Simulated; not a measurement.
Convergence study of the k-point mesh for a (001) slab of Ag (cut from a parent of space group no. 225; 4 atoms in the cell)

```xyz
4
Lattice="2.9065 0.0000 0.0000 -2.9065 2.9065 0.0000 0.0000 0.0000 20.1657" Properties=species:S:1:pos:R:3 pbc="T T T"
Ag     0.0000     0.0000     9.0552
Ag    -1.4533     1.4533     7.0000
Ag     0.0000     0.0000    13.1657
Ag    -1.4533     1.4533    11.1105
```

Method: PBE (plane waves, PAW).

Base settings: basis.ecutwfc = 420 eV; kpoints.mp_grid.grid = 14 14 1; hamiltonian.xc = pbe; hamiltonian.pseudopotentials = {kind: paw} (the program's default PAW files); scf.occupations.method = fermi_dirac; scf.occupations.width = 0.1 eV.

Only quantities that move along the ladder and can be compared are tabulated.

The count of work is k-points × plane waves × bands × iterations; it is no time. Core times come from one kind of shared machine, to one figure; runs under 30 s give none.

The starting cell has typed, rounded lattice constants, without a prior relaxation at this level. The slab is cut from that crystal, and its faces are unrelaxed. Its lattice was rescaled by up to half a per cent.

Steps (kpoints.mp_grid.grid): 3 3 1; 4 4 1; 5 5 1; 6 6 1; 7 7 1; 8 8 1; 10 10 1; 11 11 1; 13 13 1; 14 14 1; 16 16 1; 18 18 1; 22 22 1; 25 25 1; 30 30 1; 35 35 1; 41 41 1.

Problem. What is the coarsest kpoints.mp_grid.grid that holds the free energy within 5 meV/atom of the last step, with all finer ones?

Solution. 10 10 1, at 0.11 of the last step's count of work; the step before is off by 10 meV/atom.

Problem. What is the coarsest kpoints.mp_grid.grid that holds the forces within 0.01 eV/Å of the last step, with all finer ones?

Solution. 13 13 1, at 0.14 of the last step's count of work; the step before is off by 0.020 eV/Å.

| kpoints.mp_grid.grid | free energy less the last step's (meV/atom) | largest difference of a force vector from the last step's (eV/Å) | count of work / last | core time / last (rough) |
|---|---|---|---|---|
| 3 3 1 | -65.28 | 0.204 | 0.017 | – |
| 4 4 1 | 70.36 | 0.154 | 0.035 | – |
| 5 5 1 | -22.96 | 0.125 | 0.030 | – |
| 6 6 1 | 30.22 | 0.017 | 0.043 | – |
| 7 7 1 | -9.48 | 0.054 | 0.051 | – |
| 8 8 1 | 10.22 | 0.046 | 0.076 | – |
| 10 10 1 | 0.23 | 0.001 | 0.11 | – |
| 11 11 1 | -1.42 | 0.020 | 0.11 | – |
| 13 13 1 | -1.62 | 0.008 | 0.14 | – |
| 14 14 1 | 0.78 | 0.002 | 0.16 | – |
| 16 16 1 | 0.02 | 0.005 | 0.23 | – |
| 18 18 1 | -0.03 | 0.007 | 0.24 | – |
| 22 22 1 | -0.04 | 0.001 | 0.34 | – |
| 25 25 1 | 0.09 | 0.001 | 0.39 | 0.5 |
| 30 30 1 | -0.07 | 0.000 | 0.59 | 0.5 |
| 35 35 1 | 0.03 | 0.000 | 0.74 | 0.8 |
| 41 41 1 | 0.00 | 0.000 | 1.0 | 1 |

Keys are those of the program.
